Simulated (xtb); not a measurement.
xtb 6.7.1, GFN2-xTB: Sn(Vi)2(OEt)(NMe2) (C=[CH][Sn]([CH]=C)([O]CC)[N](C)C), 28 atoms. The geometry is a generated start, not checked to be a minimum at this level.

- method: GFN2-xTB
- --acc: 1 (default)
- --etemp (K): 300 (default)
- detailed input (--input): none: ANC optimiser, Lindh (1995) Hessian, microcycle=20, maxdispl=1.0, hlow=0.01 (default)
- basis functions: 67
- valence electrons: 64

```xyz
28

C      0.0260     2.7715    -1.9078
C     -0.8388     2.3426    -1.0131
Sn    -0.4860     0.5515     0.2311
C     -0.7204     0.6555     2.4121
C     -0.8959     1.7647     3.1021
O      1.4721     0.2874    -0.1736
C      2.2791    -0.7490     0.3107
C      3.6431    -0.6446    -0.3579
N     -1.3131    -1.3522    -0.2298
C     -2.7102    -1.5411     0.0825
C     -1.0126    -1.8766    -1.5414
H      0.9737     2.2792    -2.0551
H     -0.1730     3.6423    -2.5196
H     -1.7902     2.8364    -0.8615
H     -0.6413    -0.3013     2.9134
H     -0.9665     1.7564     4.1821
H     -0.9786     2.7312     2.6336
H      2.3985    -0.6684     1.3994
H      1.8359    -1.7290     0.0926
H      4.0954     0.3128    -0.1159
H      4.2905    -1.4469    -0.0143
H      3.5305    -0.7097    -1.4363
H     -2.9145    -2.6143     0.1232
H     -2.9358    -1.1094     1.0560
H     -3.3803    -1.0987    -0.6652
H     -1.1399    -2.9630    -1.5227
H      0.0215    -1.6556    -1.8004
H     -1.6691    -1.4718    -2.3243
```

The structure is relaxed from this start with --opt LEVEL for the levels crude, sloppy, loose, lax, normal, tight, vtight, extreme, once each. Up to the end of the extreme run atoms move by at most 0.34 Å along an axis.

**Question.** Which level is enough to come within 1 meV of the tightest end point?

**Answer.** normal: 16 cycles against 44, ending 0.50 meV above.

| level | cycles | energy above the extreme run (meV) | gradient norm (eV/Å) |
|---|---|---|---|
| crude | 1 | 5.0 | 0.13 |
| sloppy | 1 | 5.0 | 0.13 |
| loose | 1 | 5.0 | 0.13 |
| lax | 2 | 4.6 | 0.041 |
| normal | 16 | 0.50 | 0.025 |
| tight | 22 | 0.21 | 0.0064 |
| vtight | 44 | under 0.01 | 0.0018 |
| extreme | 44 | — | 0.0018 |
